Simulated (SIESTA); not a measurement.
Input and output of a self-consistent single point for CaGe2Au2 (I4mm, 5 atoms in the cell) (SIESTA).

Level of theory: LDA PW92, numerical atomic orbitals DZP, PseudoDojo LDA standard norm-conserving potentials (rewritten from UPF to PSML) in SIESTA 5.4.2.

The change in words: lattice scaled by 0.98; kgrid.MonkhorstPack: 5 5 5 → 12 12 12. Reference geometry:
```
CELL_PARAMETERS angstrom
     -2.21848     2.21848     5.12244
      2.21848    -2.21848     5.12244
      2.21848     2.21848    -5.12244
ATOMIC_POSITIONS crystal
  Ca 0.00488 0.00488 0.00000
  Ge 0.38161 0.38161 0.00000
  Ge 0.61839 0.61839 0.00000
  Au 0.75000 0.25000 0.50000
  Au 0.25000 0.75000 0.50000
```

Reference input (self-consistent single point, DFT, LDA PW92, numerical atomic orbitals DZP, PseudoDojo LDA standard norm-conserving potentials (rewritten from UPF to PSML)): XC.functional = LDA; XC.authors = PW92; potentials = PseudoDojo LDA standard; PAO.BasisSize = DZP; PAO.EnergyShift = 0.01 Ry; MeshCutoff = 300 Ry; kgrid.MonkhorstPack = 5 5 5; OccupationFunction = MP; OccupationMPOrder = 0; ElectronicTemperature = 0.1 eV; MaxSCFIterations = 150; SCF.Mixer.Method = Pulay. This run's input differs from it in these lines:

```diff
@@ -13,5 +13,5 @@
 %block LatticeVectors
-    -4.192313944    4.192313944    9.680016249
-     4.192313944   -4.192313944    9.680016249
-     4.192313944    4.192313944   -9.680016249
+    -4.108466796    4.108466796    9.486415697
+     4.108466796   -4.108466796    9.486415697
+     4.108466796    4.108466796   -9.486415697
 %endblock LatticeVectors
@@ -32,5 +32,5 @@
 %block kgrid.MonkhorstPack
-    5   0   0  0.0
-    0   5   0  0.0
-    0   0   5  0.0
+   12   0   0  0.0
+    0  12   0  0.0
+    0   0  12  0.0
 %endblock kgrid.MonkhorstPack
```

The program printed (abridged):

```
        iscf     Eharris(eV)        E_KS(eV)     FreeEng(eV)     dDmax    Ef(eV) dHmax(eV)
   scf:    1   -13806.073346   -13899.474807   -13899.487349  1.334167 -1.114695 26.930634
   scf:    2   -13942.367525   -13934.290835   -13934.297924  0.835536 -2.734840  2.694062
   scf:    3   -13934.895793   -13934.622676   -13934.629060  0.056134 -2.769609  1.716980
   scf:    4   -13934.828141   -13934.755399   -13934.760871  0.075314 -2.826214  0.418927
   scf:    5   -13934.758555   -13934.758930   -13934.764534  0.022724 -2.836290  0.166371
   scf:    6   -13934.759418   -13934.760020   -13934.765574  0.005643 -2.827098  0.063698
   scf:    7   -13934.760324   -13934.760207   -13934.765771  0.000988 -2.829376  0.020507
   scf:    8   -13934.760226   -13934.760224   -13934.765791  0.000475 -2.830347  0.000735
   scf:    9   -13934.760223   -13934.760224   -13934.765791  0.000097 -2.830302  0.003452
   scf:   10   -13934.760223   -13934.760223   -13934.765791  0.000084 -2.830494  0.000115
SCF Convergence by DM+H criterion
max |DM_out - DM_in|         :     0.0000836149
max |H_out - H_in|      (eV) :     0.0001145007
SCF cycle converged after 10 iterations

Using DM_out to compute the final energy and forces

siesta: E_KS(eV) =           -13934.7602

siesta: E_KS - E_eggbox =    -13934.7602

siesta: Atomic forces (eV/Ang):
     1    0.000030    0.000030   -0.209982
     2    0.001507    0.001507   -0.078240
     3   -0.001374   -0.001374    0.148027
     4    0.001779   -0.001725    0.070039
     5   -0.001725    0.001779    0.070039
   Tot    0.000218    0.000218   -0.000115
   Max    0.209982
   Res    0.073918    sqrt( Sum f_i^2 / 3N )
   Max    0.209982    constrained

Stress tensor Voigt[x,y,z,yz,xz,xy] (kbar):      -66.04      -66.04      -65.91       -0.06       -0.06       -0.20
   [... lines left out ...]
siesta: FreeEng =    -13934.765791
   [... lines left out ...]
siesta:    -0.041221   -0.000123   -0.000038
siesta:    -0.000123   -0.041221   -0.000038
siesta:    -0.000038   -0.000038   -0.041136

siesta: Cell volume =         94.912870 Ang**3

siesta: Pressure (static):
siesta:                Solid            Molecule  Units
siesta:           0.00044865          0.00041218  Ry/Bohr**3
siesta:           0.04119284          0.03784504  eV/Ang**3
siesta:          65.99819876         60.63443222  kBar
```

The run converged in 10 iterations. Against the reference run the free energy rises by 8.4 meV/atom, the pressure goes from -0.65 to 6.60 GPa and the largest force goes from 0.516 to 0.210 eV/Å. The cell and the k-mesh changed together, so these differences mix compression with the k-mesh error of the coarser run and can't be put down to either alone.

The starting cell comes from a database of computed structures (which also holds hypothetical and non-ambient phases and stackings), without a prior relaxation at this level. Its lattice was rescaled by up to half a per cent. One atom was moved a little off its site on purpose. For this run, on top of that: lattice scaled by 0.98. Values carry the incompleteness of an atom-centred basis. With a pressure of about 7 GPa the cell is away from its equilibrium volume at this level.

Cost on one core of a shared machine: roughly 3 min.
